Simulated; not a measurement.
Start from HgTe in the zinc blende structure (space group F-43m, No. 216; a = 6.5728 Å).

The values are results of r2SCAN, PAW, 500 eV (no SOC), not measurements.

Base values:

- Pressure: 0.0 GPa
- Band gap: zero

The change: an isotropic linear strain of −1.00 %, atoms relaxed at fixed cell.

Q: What does the calculation give for the pressure, energy relative to the base and band gap after the change?

A: The pressure goes from zero to 1.3 GPa; the energy grows by 4.2 meV/atom; the band gap stays zero.

With Hg and Te present, leaving out spin-orbit coupling can change the band edges. No phonon test of stability was made. All final runs are without spin polarisation. The zero gap is a property of the material: HgTe is a semimetal with inverted bands, whose filled and empty states touch at Γ by symmetry.
